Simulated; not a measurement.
Starting structure for La on the 1x1 (110) surface of bcc W, one in a 3x3 cell, started at the site 'hollow W-W-W'.

```xyz
37
Lattice="8.2730 0.0000 0.0000 -2.7577 7.7999 0.0000 0.0000 0.0000 26.0000" Properties=species:S:1:pos:R:3 pbc="T T T"
W      0.9192     1.3000     9.6951
W      0.0000     3.8999     9.6951
W     -0.9192     6.4999     9.6951
W      3.6769     1.3000     9.6951
W      2.7577     3.8999     9.6951
W      1.8385     6.4999     9.6951
W      6.4346     1.3000     9.6951
W      5.5154     3.8999     9.6951
W      4.5961     6.4999     9.6951
W      0.0000     0.0000    11.8698
W     -0.9192     2.6000    11.8698
W     -1.8385     5.1999    11.8698
W      2.7577     0.0000    11.8698
W      1.8385     2.6000    11.8698
W      0.9192     5.1999    11.8698
W      5.5154     0.0000    11.8698
W      4.5961     2.6000    11.8698
W      3.6769     5.1999    11.8698
W      0.9192     1.3000    14.1302
W      0.0000     3.8999    14.1302
W     -0.9192     6.4999    14.1302
W      3.6769     1.3000    14.1302
W      2.7577     3.8999    14.1302
W      1.8385     6.4999    14.1302
W      6.4346     1.3000    14.1302
W      5.5154     3.8999    14.1302
W      4.5961     6.4999    14.1302
W      0.0000     0.0000    16.3049
W     -0.9192     2.6000    16.3049
W     -1.8385     5.1999    16.3049
W      2.7577     0.0000    16.3049
W      1.8385     2.6000    16.3049
W      0.9192     5.1999    16.3049
W      5.5154     0.0000    16.3049
W      4.5961     2.6000    16.3049
W      3.6769     5.1999    16.3049
La     0.4596     1.6250    19.7049
```

Method: PBE (plane waves to 420 eV, PAW).

Slab: 37 atoms, 6.6 Å thick at the start under the adsorbate (thin: gaps and levels are the slab's own); k 4x4x1, smearing 0.1 eV, dipole-corrected; 18 atoms held, the rest relaxed; start symmetry kept, larger cells not searched; no spin, no spin-orbit, no U, no dispersion correction. Held atoms (counted from 1): 1, 2, 3, 4, 5, 6, 7, 8, 9, 10, 11, 12, 13, 14, 15, 16, 17, 18.

**Question.** Which atoms move most when this structure relaxes, how far, and what energy is gained?

**Answer.** the energy falls by 2.22 eV. At the end it is bonded to 4 W. In PBE it is, or lies within 0.03 eV of, the lowest of the starts that converged. Moves over a fifth of the largest (Å, atoms counted from 1):

```tsv
atom	Δx	Δy	Δz
La37	0.44	-0.31	-0.94
```

Path of the relaxation:

```json
[
 {"step": "1", "E − E_final (eV)": "2.223", "largest force component (eV/Å)": "2.832"},
 {"step": "2", "E − E_final (eV)": "1.527", "largest force component (eV/Å)": "2.957"},
 {"step": "3", "E − E_final (eV)": "0.918", "largest force component (eV/Å)": "2.705"},
 {"step": "4", "E − E_final (eV)": "0.435", "largest force component (eV/Å)": "1.920"},
 {"step": "6", "E − E_final (eV)": "0.058", "largest force component (eV/Å)": "0.324"},
 {"step": "7", "E − E_final (eV)": "0.010", "largest force component (eV/Å)": "0.123"},
 {"step": "8", "E − E_final (eV)": "0.000", "largest force component (eV/Å)": "0.015"},
 {"step": "9", "E − E_final (eV)": "0.000", "largest force component (eV/Å)": "0.015"}
]
```
